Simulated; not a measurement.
Band-edge transport in semiconductors and insulators: compounds that share space group F-43m and stoichiometry, PBEsol with spin-orbit coupling, rigid bands; geometry: cell and atoms relaxed with PBEsol.

| Compound | volume per atom (Å³) | band gap | hole conductivity mass | Seebeck coefficient, p-type 1e19 cm⁻³ |
|---|---|---|---|---|
| CdSe | 28.1 | 0.36 eV | 0.76 mₑ | (withheld) |
| BeTe | 22.0 | 1.54 eV | 0.38 mₑ | (withheld) |
| GaP | 20.1 | 1.43 eV | 0.48 mₑ | (withheld) |
| ZnS | 19.2 | 2.07 eV | 0.84 mₑ | 383 μV/K |
| ZnSe | 22.3 | 1.11 eV | 0.66 mₑ | 297 μV/K |
| BeSe | 16.9 | 2.32 eV | 0.56 mₑ | 290 μV/K |
| AlAs | 22.8 | 1.25 eV | 0.59 mₑ | 303 μV/K |
| InP | 25.4 | 0.54 eV | (withheld) | 317 μV/K |

**Question.** Complete the blanks.

**Answer.** 
- CdSe, Seebeck coefficient, p-type 1e19 cm⁻³: 305 μV/K
- BeTe, Seebeck coefficient, p-type 1e19 cm⁻³: 241 μV/K
- GaP, Seebeck coefficient, p-type 1e19 cm⁻³: 318 μV/K
- InP, hole conductivity mass: 0.56 mₑ

Masses are for dilute carriers at 300 K, harmonic means over directions unless an axis is named. Seebeck coefficients are for the stated density at 300 K, with one relaxation time for all states and whether or not that doping can be reached.
